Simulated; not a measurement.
Input:

```
CELL_PARAMETERS angstrom
      0.03153     2.85748     2.85748
      2.85748     0.03153     2.85748
      2.85748     2.85748     0.03153
ATOMIC_POSITIONS crystal
  Ga 0.00067 0.00067 0.00067
  As 0.24933 0.24933 0.24933
```

Method: r2SCAN with spin-orbit coupling, rigid bands (plane waves, PAW). Condition of this run: uniaxial stress along [111] of -2 GPa (compression positive) (the target of the relaxation). Cell: cell and atoms relaxed with r2SCAN, then loaded as said.

### Question
What conductivity effective mass do dilute holes have at 300 K, from the conductivity averaged over directions?

### Answer
0.33 mₑ. This average hides a strong anisotropy: under this tension the holes are much heavier along [111] than across it.

### Question
Predict the electron conductivity mass (n e² τ/σ) at 300 K, again from the averaged conductivity.

### Answer
0.054 mₑ, with only a slight dependence on direction.

### Question
And the band gap?

### Answer
0.74 eV at this level; semilocal functionals usually fall short of the measured gap.

Rigid bands, one relaxation time for all states, no polarons.
